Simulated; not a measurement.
Take ZnS in the wurtzite structure (space group P6_3mc, No. 186; a = 3.845 Å, c = 6.306 Å) as the base. Axes: x lies along a and z along c of the hexagonal cell.

Modification: uniaxial strain ε_zz = +3.20 %, all other strain components held at zero; the atoms relax in the strained cell.

Levels (PAW, earlier PAW set): PBE (420 eV, no spin-orbit coupling); r2SCAN (500 eV, no SOC); HSE06 (420 eV, spin-orbit coupling left out); PBE+SOC (420 eV, with spin-orbit coupling).

One geometry, relaxed with PBE, under each level:

Notes on the quantities. electron mass: principal values; hole mass: principal values.

The valence-band top lists the three highest levels at Γ (Kramers pairs under SOC), from the VBM.

| level | band gap | lowest conduction level above the VBM at special points | valence-band top at Γ | electron mass | hole mass | pressure |
|---|---|---|---|---|---|---|
| PBE | 1.84 eV | Γ 1.84 eV; L 3.39 eV; A 3.45 eV; M 3.79 eV | 0.00, 0.00, -0.22 eV | 0.14, 0.18, 0.18 mₑ (at Γ) | – | -2.06 GPa |
| r2SCAN | 2.39 eV | Γ 2.39 eV; L 3.80 eV; A 3.99 eV; M 4.18 eV | – | 0.16, 0.20, 0.20 mₑ (at Γ) | – | -4.19 GPa |
| HSE06 | [?] | [?] | – | – | – | – |
| PBE+SOC | 1.82 eV | Γ 1.82 eV; L 3.37 eV; A 3.43 eV; M 3.77 eV | 0.00, -0.04, -0.24 eV | 0.14, 0.18, 0.18 mₑ (at Γ) | 0.30, 0.30, 1.8 mₑ (at Γ) | -2.07 GPa |

### Question
Give the withheld HSE06 results.

### Answer

- HSE06, band gap: 3.04 eV
- HSE06, lowest conduction level above the VBM at special points: Γ 3.04 eV; L 4.53 eV; A 4.71 eV

Single points use the geometry relaxed with PBE. Their cutoffs differ, which shifts pressures a little. The spin-orbit shifts are approximate. Masses are band curvatures over ±0.01 Å⁻¹ around the edge. No phonon test of stability was made.
